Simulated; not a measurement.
Seebeck coefficient (μV/K, mean over directions) of n-type CuI (P4/nmm) against carrier density, r2SCAN+D4 with spin-orbit coupling, rigid bands run with an electronic-structure code. Computed gap 1.89 eV; densities at which minority carriers matter at this gap, or further valleys turn the trend, are left out. Conductivity mass 0.25 mₑ (harmonic mean over directions), N_c = 3.1e18 cm⁻³ at 300 K.

```tsv
electron density	300 K	500 K
1e16 cm⁻³	-704	-772
1e17 cm⁻³	(withheld)	-573
1e18 cm⁻³	-310	-376
3e18 cm⁻³	-220	(withheld)
1e19 cm⁻³	-133	-189
3e19 cm⁻³	-74	-115
1e20 cm⁻³	-36	(withheld)
3e20 cm⁻³	-32	-57
```

Problem. Fill in the missing entries.

Solution. 
- 1e17 cm⁻³, 300 K: -506
- 3e18 cm⁻³, 500 K: -284
- 1e20 cm⁻³, 500 K: -60

Rigid bands with a gap fixed in temperature, one relaxation time for all states, no polarons or phonon drag, and whether or not such doping can be reached. Geometry: cell and atoms relaxed with r2SCAN+D4.

Computed structure with no diffraction record at hand here (it may be known, metastable or hypothetical): CuI (P4/nmm).
